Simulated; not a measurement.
Starting structure for O on the 1x1 (111) surface of fcc Ni, ferromagnetic, one in a 2x2 cell, started at the site 'hollow Ni-Ni-Ni over Ni at depth 4.0 Å'.

```yaml
crystal:
  lattice:
    - [4.97715, 0.00000, 0.00000]
    - [-2.48857, 4.31034, 0.00000]
    - [0.00000, 0.00000, 25.50000]
  atoms:
    - { symbol: Ni, position: [0.16667, 0.33333, 0.38155] }
    - { symbol: Ni, position: [0.16667, 0.83333, 0.38155] }
    - { symbol: Ni, position: [0.66667, 0.33333, 0.38155] }
    - { symbol: Ni, position: [0.66667, 0.83333, 0.38155] }
    - { symbol: Ni, position: [0.33333, 0.16667, 0.46024] }
    - { symbol: Ni, position: [0.33333, 0.66667, 0.46024] }
    - { symbol: Ni, position: [0.83333, 0.16667, 0.46024] }
    - { symbol: Ni, position: [0.83333, 0.66667, 0.46024] }
    - { symbol: Ni, position: [0.00000, 0.00000, 0.53976] }
    - { symbol: Ni, position: [0.00000, 0.50000, 0.53976] }
    - { symbol: Ni, position: [0.50000, 0.00000, 0.53976] }
    - { symbol: Ni, position: [0.50000, 0.50000, 0.53976] }
    - { symbol: Ni, position: [0.16667, 0.33333, 0.61845] }
    - { symbol: Ni, position: [0.16667, 0.83333, 0.61845] }
    - { symbol: Ni, position: [0.66667, 0.33333, 0.61845] }
    - { symbol: Ni, position: [0.66667, 0.83333, 0.61845] }
    - { symbol: O, position: [0.33333, 0.16667, 0.67022] }
```

These are PBE (plane waves to 420 eV, PAW) values and carry that method's errors.

Slab: 17 atoms, 6.0 Å thick at the start under the adsorbate (thin: gaps and levels are the slab's own); k 7x7x1, smearing 0.1 eV, dipole-corrected; 8 atoms held, the rest relaxed; held to the start's symmetry, so lower structures may exist; spin-polarised, no spin-orbit, no U, no dispersion correction. Held atoms (counted from 1): 1, 2, 3, 4, 5, 6, 7, 8.

Which atoms move most when this structure relaxes, how far, and what energy is gained?

the energy falls by 0.29 eV. At the end it is bonded to 3 Ni. In PBE it is, or lies within 0.03 eV of, the lowest of the starts that converged. Moves over a fifth of the largest (Å, atoms counted from 1):

```
atom     Δx     Δy     Δz
----  -----  -----  -----
O17    0.00   0.00  -0.16
Ni13  -0.03   0.01   0.07
Ni14   0.00  -0.03   0.07
Ni15   0.03   0.01   0.07
Ni16   0.00   0.00  -0.05
Ni10   0.00   0.00   0.03
```

Path of the relaxation:

```json
[
 {"step": "1", "E − E_final (eV)": "0.290", "largest force component (eV/Å)": "2.326"},
 {"step": "2", "E − E_final (eV)": "0.146", "largest force component (eV/Å)": "1.673"},
 {"step": "3", "E − E_final (eV)": "0.004", "largest force component (eV/Å)": "0.294"},
 {"step": "4", "E − E_final (eV)": "0.000", "largest force component (eV/Å)": "0.057"},
 {"step": "5", "E − E_final (eV)": "0.000", "largest force component (eV/Å)": "0.005"}
]
```
